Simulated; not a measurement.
The reference is SiC in the zinc blende structure (space group F-43m, No. 216; a = 4.380 Å). Axes: x, y, z lie along the cube axes.

Calculations: PBE, PAW, 420 eV (no spin-orbit coupling).

Before the change:

Band gap: 1.37 eV

The change: a pure shear with ε_xy = ε_yx = 0.0171, atoms relaxed at fixed cell.

How does this affect the energy relative to the base?

The energy rises by 9.2 meV/atom.

What does the calculation give for the band gap after the change?

The band gap falls by 0.22 eV, from 1.37 eV to 1.15 eV.

Predict the new stress.

The stress (xx, yy, zz, yz, xz, xy; compression positive) amounts to (0.25, 0.25, -0.01, 0.00, 0.00, -8.19) GPa.

The cells carry an imposed strain or load. No phonon test of stability was made.
